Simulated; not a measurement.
Start from GaSb in the zinc blende structure (space group F-43m, No. 216).

```yaml
crystal:
  lattice:
    - [0.00000, 3.10704, 3.10704]
    - [3.10704, 0.00000, 3.10704]
    - [3.10704, 3.10704, 0.00000]
  atoms:
    - { symbol: Sb, position: [0.75000, 0.75000, 0.75000] }
    - { symbol: Ga, position: [0.00000, 0.00000, 0.00000] }
```

Cartesian axes are those of the cell as printed.

Method: PBE (PAW, no spin-orbit coupling), earlier PAW set.

For the base:

* **Volume per atom**: 29.99 Å³
* **Pressure**: 0.0 GPa

The change: tensile biaxial strain of 2.37 % in the plane normal to [111], as in epitaxy on a mismatched substrate; the out-of-plane cell vector and the atoms relax.

**Question.** How does this affect the volume per atom?

**Answer.** The volume per atom increases by 1.113 Å³, from 29.99 Å³ to 31.11 Å³.

**Question.** What does the calculation give for the energy relative to the base after the change?

**Answer.** The energy increases by 10 meV/atom.

**Question.** What does the calculation give for the pressure after the change?

**Answer.** The pressure (mean of the normal stresses, compression positive) goes from zero to -1.5 GPa.

Stability against distortions was not tested. All final runs are without spin polarisation.
